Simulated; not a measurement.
System: cubic perovskite RbZnF₃. Method: HSE06 (plane waves, PAW).

Run with plane-wave cutoff 460 eV, 6×6×6 k mesh, Fermi–Dirac smearing 0.01 eV, scalar-relativistic PAW data made under PBE.

Energies at three volumes about the minimum:

| V (Å³/atom) | E − E_lowest (meV/atom) |
|---|---|
| 13.807 | 2.48 |
| 14.161 | 0.00 |
| 14.393 | 0.71 |

### Question
Fit a parabola by hand: where is the minimum, what lattice constant follows, and what is the bulk modulus?

### Answer
Slopes: (0.00 − 2.48)/(14.161 − 13.807) = -7.006 and (0.71 − 0.00)/(14.393 − 14.161) = 3.060 meV/Å³. Curvature E″ = 2 × (3.060 − (-7.006))/(14.393 − 13.807) = 34.355 meV/Å⁶. From the middle of the first interval, the slope vanishes at V0 = 13.9840 − (-7.006)/34.355 = 14.188 Å³/atom. B = V0 E″ = 14.188 × 34.355 meV/Å³ × 0.1602 GPa per meV/Å³ = 78.1 GPa. With 5 atoms in the cube, a = (5 × 14.188)^(1/3) = 4.140 Å. The full Birch–Murnaghan fit to all volumes gives V0 = 14.183 Å³/atom and B0 = 75.4 GPa.

Measured, for comparison: equilibrium volume per atom 14.01 Å³/atom (temperature not stated, no zero-point or thermal correction; as tabulated in Moreira and Dias (2007), arXiv:cond-mat/0703451). Computed less measured: equilibrium volume per atom +1.2 %.

Note: the relaxation could not lower the start's symmetry, so the cell can be a saddle point above a distorted one.
